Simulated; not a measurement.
Start of a relaxation of a SiSe2 chain of edge-sharing tetrahedra:

```
CELL_PARAMETERS angstrom
     14.50000     0.00000     0.00000
      0.00000    14.50000     0.00000
      0.00000     0.00000     6.18523
ATOMIC_POSITIONS crystal
  Si 0.50000 0.50000 0.00000
  Si 0.50000 0.50000 0.50000
  Se 0.61816 0.50000 0.25000
  Se 0.38184 0.50000 0.25000
  Se 0.50000 0.61816 0.75000
  Se 0.50000 0.38184 0.75000
```

These are PBE+D3(BJ) (plane waves to 420 eV, PAW) values and carry that method's errors. Mesh 1×1×50. No spin polarisation, so a magnetic state wasn't tested. It repeats along c; a and b span vacuum. A hypothetical model. Values not marked SOC lack spin–orbit coupling. Fermi–Dirac width 0.02 eV. Atoms and the period are free.

Question: What does it relax into, and how much energy is released?

Answer: The free energy falls by 0.124 eV a period.

```
CELL_PARAMETERS angstrom
     14.50000     0.00000     0.00000
      0.00000    14.50000     0.00000
      0.00000     0.00000     5.89039
ATOMIC_POSITIONS crystal
  Si 0.50000 0.50000 0.00000
  Si 0.50000 0.50000 0.50000
  Se 0.62141 0.50000 0.25000
  Se 0.37859 0.50000 0.25000
  Se 0.50000 0.62141 0.75000
  Se 0.50000 0.37859 0.75000
```
